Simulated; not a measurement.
Start from Ru in the hcp (Mg type) structure (space group P6_3/mmc, No. 194; a = 2.705 Å, c = 4.260 Å). Axes: x lies along a and z along c of the hexagonal cell.

Computed with r2SCAN (PAW; 500 eV plane waves; scalar-relativistic without spin-orbit coupling).

Strains are applied to the cell and any free atomic positions relax; under biaxial strain the out-of-plane vector relaxes too; under stress the whole cell relaxes.

One change was made to it. Results:

| quantity | base | after |
|---|---|---|
| volume per atom | 13.49 Å³ | 13.38 Å³ |
| band gap | zero | zero |

Question: Which change produced these results?
A. isotropic strain −0.73 %
B. biaxial strain −0.55 %, plane normal [001], relaxed out of plane
C. uniaxial stress, 1 GPa tension along z

Answer: B, biaxial strain −0.55 %, plane normal [001], relaxed out of plane. For comparison, the volume per atom in the other runs: isotropic strain −0.73 % gives 13.20 Å³; uniaxial stress, 1 GPa tension along z gives 13.51 Å³.

The k-point mesh is 20×20×11. Stability under load was not tested beyond the relaxation. All final runs are without spin polarisation.
